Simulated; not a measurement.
In on the Ga site (In_Ga) in beta Ga2O3

Computed with PBE, PAW (plane waves to 420 eV). The supercell holds 120 host sites (1×3×2 repeats of a cell of 20 atoms), with a 2×2×2 shifted k-point sampling for the final energies. Site at the start: the Ga(2) site. Charged cells carry a point-charge image correction with potential alignment at far atoms. Dielectric constants: PBE linear response of the host. Host gap at this level: 2.01 eV. These values are not converged in cell size to better than tenths of an eV. The semilocal functional narrows the gap, so deep levels can fall outside it. Spin–orbit coupling is left out; it matters little for this neutral swap of In for Ga. Each state is the lowest found from its start.

Formation energies E_f are given with the Fermi level at the valence-band maximum. Chemical conditions: O-rich (Δμ(Ga) = -4.56 eV, Δμ(In) = -3.89 eV, bounded by bixbyite In2O3; only phases computed here count, gases as isolated molecules at 0 K). Reference phases: Ga: alpha gallium, In: tetragonal indium.

Charges with a result: +1, 0, −1. Others weren't obtained, and one of them could lie lower, also by skipping a charge.

```csv
charge,moment (μB),point group,largest move off a lattice site (Å),image correction with alignment (eV),"E_f, O-rich (eV)"
+1*,fractional,–,0.17,–,–
0,not spin-polarised,Cs,0.16,0.00,0.27
−1*,quenched,Cs,0.17,–,–
```

* At this level the carrier isn't localised at the defect: at charge +1 holes occupy the valence band; at charge −1 electrons occupy the conduction band. Such a state is shallow or no state of the defect, and this cell gives it no level.

Point groups are those of the whole cell at tolerances of 0.03 and 0.1 Å ("near" where only the looser one holds); none is given for unsettled states.

Starting moments that weren't kept: charge −1 began with 1 μB and ended with 0.0.

No other site or start that was run ended lower by more than 0.1 eV.

Flagged in the runs: a doubtful potential alignment, a host whose relaxation on this sampling wasn't shown to rest.
